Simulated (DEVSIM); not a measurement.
System: TiN/SiON/n-Si capacitor, at 300 K.

Layer 1 from the left is SiON, thickness (nm) 28.0. Layer 2 from the left is Si, thickness (nm) 1300, Nd (cm⁻³) 2.1e17.

Metal gate on the left, work function 4.7 eV. Fixed charge at the semiconductor interface -2.7e11 cm⁻² (in units of +e); no interface traps.

This is a model device: material constants are rounded textbook-type values typed into the input, and sizes, dopings and lifetimes were drawn at random. Values at 300 K.

SiON: gap (eV) 7, affinity (eV) 1.4, permittivity 5.5. Si: gap (eV) 1.124, affinity (eV) 4.05, permittivity 11.7, Nc (cm⁻³) 2.86e19, Nv (cm⁻³) 3.1e19.

DEVSIM, 1D Poisson equation in equilibrium, Boltzmann statistics, complete ionisation; no quantum confinement or tunnelling. Metal contacts follow the ideal Schottky-Mott rule: no Fermi-level pinning, no interface dipoles.

What does the simulation give for the minimum of the low-frequency capacitance, the flat-band voltage?

minimum of the low-frequency capacitance 0.0833 μF/cm²; flat-band voltage 0.77 V.
